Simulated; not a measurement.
**Effect of biaxial strain −1.42 %, plane normal [110], relaxed out of plane on CdSe**

Consider CdSe in the zinc blende structure (space group F-43m, No. 216; a = 6.196 Å). Axes: x, y, z lie along the cube axes.

It is then changed as follows: compressive biaxial strain of 1.42 % in the plane normal to [110], as in epitaxy on a mismatched substrate; the out-of-plane cell vector and the atoms relax.

The values are results of PBE/PAW, no spin-orbit coupling, not measurements. k-mesh 9×9×9 (Γ-centred); smearing 0.05 eV (Fermi–Dirac).

Volume per atom: 29.29 Å³ (base 29.74 Å³)
Space group: Imm2 (No. 44) (base F-43m (No. 216))
Shortest interatomic distance: 2.665 Å (base 2.683 Å)
Energy relative to the base (free energy F): +2.7 meV/atom
Band gap: 0.48 eV (base 0.49 eV)
Gap character: direct at Γ (base direct at Γ)
Electron mass: 0.058 mₑ out of plane, 0.053 mₑ in plane (at Γ) (base 0.052 mₑ (at Γ))
Valence-band top at Γ (three highest levels, from the VBM): 0.00, -0.02, -0.11 eV (base 0.00, 0.00, 0.00 eV)
Out-of-plane strain: +1.36 %
Ratio −ε⊥/ε∥: 0.96
Mean in-plane stress (compression positive): +1.0 GPa

Masses are band curvatures over ±0.01 Å⁻¹ around the edge. Stability against distortions was not tested. k-point labels follow each cell's own Brillouin zone.
